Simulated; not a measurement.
Consider Co2Si (space group Pnma, No. 62; a = 4.8522 Å, b = 3.7041 Å, c = 6.9667 Å; ferromagnetic). Axes: x, y, z lie along a, b, c of the conventional cell.

All numbers come from r2SCAN/PAW, scalar-relativistic without spin-orbit coupling.

Before the change:

| Item | Result |
|---|---|
| Pressure | 0.0 GPa |
| Magnetic state | ferromagnetic |
| Shortest interatomic distance | 2.272 Å |

It is then changed as follows: the cell is stretched by 0.81 % along z with no lateral relaxation; the atoms relax in the strained cell.

Question: What happens to the pressure?

Answer: The pressure (mean of the normal stresses, compression positive) goes from zero to -1.9 GPa.

Question: What does the calculation give for the energy relative to the base after the change?

Answer: The energy goes up by 0.8 meV/atom.

Question: Predict the new magnetic state.

Answer: The magnetic state remains ferromagnetic.

Question: How does this affect the shortest interatomic distance?

Answer: The shortest interatomic distance rises by 0.006 Å to 2.278 Å.

Other magnetic orders, which the real material may have, were not ruled out. Without a gap, meshes like the base's 8×10×6 leave anisotropic stresses uncertain by several tenths of a GPa, and small strain energies with them. Stability against distortions was not tested.
